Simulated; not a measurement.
(Mg,Zn)O: Mg7ZnO8

A 32-atom cell of (Mg,Zn)O started in the rock salt structure, site fractions Mg 0.875, Zn 0.125, short-range order -0.05 in the first shell of the mixed sites (0 is random, a negative value favours unlike neighbours), space group Fmmm at the end, an ordered arrangement that its symmetry holds.

The mixing enthalpy is taken against the end members in the rock salt type (which need not be the stable form of ZnO), relaxed in the same cell and mesh.

Computed with PBE (plane waves to 420 eV, PAW). No spin–orbit coupling; PBE gaps are too small against experiment. Its k-point mesh 3×3×3, Fermi–Dirac width 0.01 eV.

```
Property                                                                                                Value
----------------------------------------------------------  -------------------------------------------------
volume per atom                                                                                       9.69 Å³
Mg–O bonds                                                       2.128 Å on average, from 2.105 to 2.134 (84)
O–Zn bonds                                                       2.158 Å on average, from 2.154 to 2.163 (12)
mixing enthalpy per site of the mixed sublattice                                                       -4 meV
departure of the mean lattice parameter from Vegard's line  under 0.15 %, inside the noise of the relaxations
PBE gap over the mesh and listed points off it                                                        3.72 eV
```

```
CELL_PARAMETERS angstrom
     -4.26422     4.26357     4.26422
      4.26360    -4.26357     4.26360
      4.26422     4.26357    -4.26422
ATOMIC_POSITIONS crystal
  Mg 0.00005 0.25011 0.75005
  Mg 0.00003 0.49987 0.49984
  Mg 0.99989 0.75019 0.24989
  Mg 0.25009 0.00000 0.74991
  Zn 0.00062 0.00000 0.99938
  Mg 0.24969 0.24981 0.49969
  Mg 0.24984 0.49987 0.25003
  Mg 0.50031 0.75019 0.75031
  Mg 0.24995 0.74989 0.99995
  Mg 0.49991 0.00000 0.50009
  Mg 0.50005 0.25011 0.25005
  Mg 0.74997 0.50013 0.75016
  Mg 0.50016 0.50013 0.99997
  Mg 0.74995 0.74989 0.49995
  Zn 0.74938 0.00000 0.25062
  Mg 0.75011 0.24981 0.00011
  O  0.49681 0.74682 0.25001
  O  0.49680 0.00000 0.99692
  O  0.49997 0.24994 0.74997
  O  0.75000 0.50000 0.25000
  O  0.50000 0.50000 0.50000
  O  0.74703 0.74406 0.99703
  O  0.74692 0.00000 0.74680
  O  0.00297 0.25594 0.25297
  O  0.74999 0.25318 0.50319
  O  0.00000 0.50000 0.00000
  O  0.00001 0.74682 0.74681
  O  0.25320 0.00000 0.25308
  O  0.00308 0.00000 0.50320
  O  0.25319 0.25318 0.99999
  O  0.25000 0.50000 0.75000
  O  0.25003 0.75006 0.50003
```
